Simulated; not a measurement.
System: antifluorite K₂O. Method: r²SCAN (plane waves, PAW).

Settings: plane-wave cutoff 560 eV, 10×10×10 k mesh, Fermi–Dirac smearing 0.01 eV, scalar-relativistic PAW data made under PBE.

Properties against volume:

| V (Å³/atom) | P (GPa) | direct gap at Γ (eV) | smallest gap on the k mesh (eV) |
|---|---|---|---|
| 20.191 | 2.31 | 3.084 | 2.472 |
| 20.620 | 1.45 | 2.972 | 2.395 |
| 21.050 | 0.69 | 2.866 | 2.322 |
| 21.479 | 0.00 | 2.765 | 2.252 |
| 21.909 | -0.61 | 2.669 | 2.184 |
| 22.339 | -1.17 | 2.578 | 2.119 |
| 22.768 | -1.66 | 2.490 | 2.057 |

The fundamental gap (2.25 eV at the equilibrium volume, with added k points) lies elsewhere than Γ–Γ.

The program is a quantum-chemistry and plane-wave code.
